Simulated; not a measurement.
Br on several surfaces, at the strongest in PBE of the few starting sites tried (a stronger one may exist; sites are named by where Br started), against ½ Br2(g): adsorption energy (eV) by functional, in the program (plane waves, PAW). All structures are PBE's; the other columns are single points with references at the same level. No spin-orbit coupling, Hubbard U or dispersion.

Host crystals: corundum, with a band gap; monoclinic HfO2, with a band gap; rutile TiO2, with a band gap; wurtzite ZnO, with a band gap (PBE, scalar-relativistic without spin-orbit coupling).

```json
[
 {"system": "wurtzite ZnO (10-10) (cut with O + Zn on top), hollow O-O-Zn-Zn-Zn, 35 Å² an adsorbate", "PBE": "-0.17", "RPBE": "___", "r2SCAN": "-0.29"},
 {"system": "rutile TiO2 (110) (cut with O on top), over O at depth 1.2 Å, 39 Å² an adsorbate", "PBE": "0.97", "RPBE": "___", "r2SCAN": "0.76"},
 {"system": "monoclinic HfO2 (100) (cut with 2 O on top), top O, 28 Å² an adsorbate", "PBE": "0.04", "RPBE": "0.24", "r2SCAN": "-0.16"},
 {"system": "corundum (0001) (cut with Al on top), hollow Al-O-O-O over O at depth 2.3 Å #2, 20 Å² an adsorbate", "PBE": "-0.01", "RPBE": "-0.01", "r2SCAN": "0.01"},
 {"system": "germanium (100) (p(2x2) alternately buckled dimers), hollow Ge-Ge-Ge-Ge over Ge at depth 3.2 Å, 66 Å² an adsorbate", "PBE": "-1.53", "RPBE": "___", "r2SCAN": "-1.57"}
]
```

**Question.** Fill in the missing entries.

**Answer.** 
- wurtzite ZnO (10-10) (cut with O + Zn on top), hollow O-O-Zn-Zn-Zn, 35 Å² an adsorbate, RPBE: -0.06
- rutile TiO2 (110) (cut with O on top), over O at depth 1.2 Å, 39 Å² an adsorbate, RPBE: 1.13
- germanium (100) (p(2x2) alternately buckled dimers), hollow Ge-Ge-Ge-Ge over Ge at depth 3.2 Å, 66 Å² an adsorbate, RPBE: -1.47

The rows are a random draw from the class, without slabs that broke up, higher cuts of a face and adsorbates that left their site. Mean shift from PBE over these rows: RPBE 0.10 eV (from 0.00 to 0.19, 5 rows); r2SCAN -0.11 eV (from -0.21 to 0.03, 5 rows).

The program is a quantum-chemistry and plane-wave code.
